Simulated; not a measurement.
AsN (model structure, started from the wurtzite type, P6₃mc, No. 186, 4 atoms in the cell), treated with G0W0@PBEsol (plane waves, hard PAW, contour deformation).

The cell is the one relaxed with PBEsol. Conventional cell: a = 3.8160 Å, b = 3.8160 Å, c = 4.7149 Å, α = 90.00°, β = 90.00°, γ = 120.00°.

One run with a 6×6×4 mesh, response cutoff 100 eV and 248 empty bands, not extrapolated in mesh or basis; no spin–orbit coupling.

Highest filled and lowest empty level by k point (fractions of the reciprocal vectors of the cell (3.816 0.000 0.000) (-1.908 3.305 0.000) (0.000 0.000 4.715) Å; eV from each method's highest filled level on this mesh; the true PBEsol band edges lie between mesh points, with a gap of 0.38 eV against 0.63 eV on the mesh):

```tsv
k	PBEsol filled	PBEsol empty	QP filled	QP empty
0 0 0	-2.73	0.77	-2.81	0.83
0 0.167 0	-1.83	0.63	-1.88	0.67
0 0.167 0.25	-1.99	0.89	___	___
0 0.333 0	-0.80	1.35	___	___
0 0.333 0.25	-1.44	1.66	-1.55	1.81
0 0.333 -0.5	-1.47	1.68	-1.66	1.88
0 -0.5 0	-0.54	2.11	-0.59	2.25
0.167 0.333 -0.5	-0.87	1.74	-0.99	1.92
```

Task: Estimate the withheld levels to about 0.1 eV.

Result: 
- 0 0.167 0.25, QP filled: -2.10
- 0 0.167 0.25, QP empty: 0.96
- 0 0.333 0, QP filled: -0.84
- 0 0.333 0, QP empty: 1.46

Note: the relaxation could raise the start's symmetry but not lower it, so the cell can be a saddle point.

A model structure was made by putting elements into a prototype or built by hand; it is no filed structure, need not be a known phase, and can be a saddle point held by its symmetry.
